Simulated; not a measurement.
**A computed series for Rh: response to strain**

The reference is Rh in the fcc (Cu type) structure (space group Fm-3m, No. 225; relaxed with 0.1 eV smearing).

```yaml
crystal:
  lattice:
    - [0.00000, 1.91608, 1.91608]
    - [1.91608, 0.00000, 1.91608]
    - [1.91608, 1.91608, 0.00000]
  atoms:
    - { symbol: Rh, position: [0.00000, 0.00000, 0.00000] }
```

Cartesian axes are those of the cell as printed.

Strains are applied to the cell and any free atomic positions relax; under biaxial strain the out-of-plane vector relaxes too; under stress the whole cell relaxes.

The values are results of PBE (PAW, spin-orbit coupling left out), earlier PAW set, not measurements.

Notes on the quantities. pressure: mean of the normal stresses, compression positive; energy relative to the base: free energy F.

```tsv
variant	pressure	space group	energy relative to the base	volume per atom
base	0.0 GPa	Fm-3m (No. 225)	0 meV/atom	14.07 Å³
biaxial strain +1.29 %, plane normal [001], relaxed out of plane	-3.4 GPa	I4/mmm (No. 139)	+5.9 meV/atom	14.27 Å³
biaxial strain +0.38 %, plane normal [110], relaxed out of plane	-1.3 GPa	Immm (No. 71)	+0.7 meV/atom	___
biaxial strain −4.16 %, plane normal [111], relaxed out of plane	20.2 GPa	R-3m (No. 166)	___	13.23 Å³
isotropic strain −3.78 %	39.7 GPa	Fm-3m (No. 225)	+169 meV/atom	12.53 Å³
isotropic strain −1.04 %	8.7 GPa	Fm-3m (No. 225)	+11 meV/atom	13.63 Å³
uniaxial strain ε_yy = −3.88 %	11.4 GPa	I4/mmm (No. 139)	+29 meV/atom	13.52 Å³
uniaxial strain ε_zz = −1.27 %	3.4 GPa	I4/mmm (No. 139)	___	13.89 Å³
tensor shear ε_xz = +1.97 %	0.5 GPa	Immm (No. 71)	+12 meV/atom	14.06 Å³
uniaxial stress, 2 GPa compression along z	–	I4/mmm (No. 139)	___	14.03 Å³
```

Q: What belongs in the blanks?

A: 
- biaxial strain +0.38 %, plane normal [110], relaxed out of plane, volume per atom: 14.14 Å³
- biaxial strain −4.16 %, plane normal [111], relaxed out of plane, energy relative to the base: +100 meV/atom
- uniaxial strain ε_zz = −1.27 %, energy relative to the base: +2.9 meV/atom
- uniaxial stress, 2 GPa compression along z, energy relative to the base: +0.6 meV/atom

A biaxial case was relaxed in a doubled cell and then solved in the primitive one. Beyond what the load breaks, stability against distortions was not tested. The final runs are not spin-polarised.
